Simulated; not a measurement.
Given:

End structure of a constructed model of the (0001) surface of wurtzite ZnO (in the relaxation 1 O–O bonds broke), Zn-terminated, 2x2 O adatom at T4 (bottom of the slab: 2 H on 4 bottom sites):

```yaml
crystal:
  lattice:
    - [6.55898, 0.00000, 0.00000]
    - [-3.27949, 5.68024, 0.00000]
    - [0.00000, 0.00000, 29.50000]
  atoms:
    - { symbol: O, position: [0.33504, 0.16496, 0.31279] }
    - { symbol: O, position: [0.83625, 0.16361, 0.31201] }
    - { symbol: O, position: [0.33639, 0.66375, 0.31201] }
    - { symbol: O, position: [0.83508, 0.66492, 0.31277] }
    - { symbol: Zn, position: [0.15627, 0.34373, 0.33288] }
    - { symbol: Zn, position: [0.67985, 0.32027, 0.33487] }
    - { symbol: Zn, position: [0.17973, 0.82015, 0.33487] }
    - { symbol: Zn, position: [0.65636, 0.84364, 0.33313] }
    - { symbol: O, position: [0.16667, 0.33333, 0.40172] }
    - { symbol: O, position: [0.66667, 0.33333, 0.40172] }
    - { symbol: O, position: [0.16667, 0.83333, 0.40172] }
    - { symbol: O, position: [0.66667, 0.83333, 0.40172] }
    - { symbol: Zn, position: [0.33333, 0.16667, 0.42342] }
    - { symbol: Zn, position: [0.83333, 0.16667, 0.42342] }
    - { symbol: Zn, position: [0.33333, 0.66667, 0.42342] }
    - { symbol: Zn, position: [0.83333, 0.66667, 0.42342] }
    - { symbol: O, position: [0.33364, 0.16636, 0.49166] }
    - { symbol: O, position: [0.83032, 0.16111, 0.49103] }
    - { symbol: O, position: [0.33889, 0.66968, 0.49103] }
    - { symbol: O, position: [0.83081, 0.66919, 0.49092] }
    - { symbol: Zn, position: [0.16358, 0.33642, 0.51207] }
    - { symbol: Zn, position: [0.67310, 0.33642, 0.51235] }
    - { symbol: Zn, position: [0.16358, 0.82690, 0.51235] }
    - { symbol: Zn, position: [0.66672, 0.83328, 0.51671] }
    - { symbol: O, position: [0.15961, 0.34039, 0.57930] }
    - { symbol: O, position: [0.68080, 0.34048, 0.57948] }
    - { symbol: O, position: [0.15952, 0.81920, 0.57948] }
    - { symbol: O, position: [0.66671, 0.83329, 0.58634] }
    - { symbol: Zn, position: [0.33324, 0.16676, 0.59142] }
    - { symbol: Zn, position: [0.83820, 0.17609, 0.60674] }
    - { symbol: Zn, position: [0.32391, 0.66180, 0.60674] }
    - { symbol: Zn, position: [0.83800, 0.66200, 0.60684] }
    - { symbol: O, position: [0.33318, 0.16682, 0.65476] }
    - { symbol: O, position: [0.83755, 0.17530, 0.67765] }
    - { symbol: O, position: [0.32470, 0.66245, 0.67765] }
    - { symbol: O, position: [0.83752, 0.66248, 0.67770] }
    - { symbol: Zn, position: [0.19010, 0.30990, 0.69641] }
    - { symbol: Zn, position: [0.61953, 0.30986, 0.69640] }
    - { symbol: Zn, position: [0.19014, 0.88047, 0.69640] }
    - { symbol: Zn, position: [0.66656, 0.83344, 0.68363] }
    - { symbol: H, position: [0.33678, 0.16322, 0.27985] }
    - { symbol: H, position: [0.83668, 0.66332, 0.27982] }
    - { symbol: O, position: [0.33328, 0.16672, 0.73829] }
```

Slab: 43 atoms, 13.2 Å thick at the start with caps and adatoms (thin: gaps and levels are the slab's own); k 4x4x1, smearing 0.025 eV, dipole-corrected; 8 atoms held, the rest relaxed; start symmetry kept, larger cells not searched; no spin, no spin-orbit, no U. In PBE it lies 0.13 eV a 1x1 cell over the lowest computed structure of the same composition (2x2 O adatom at H3).

Problem. What is the computed highest filled level below the top vacuum level (PBE)?

Solution. 5.88 eV

Problem. Predict the gap of the slab on its k-mesh from PBE.

Solution. 0.30 eV
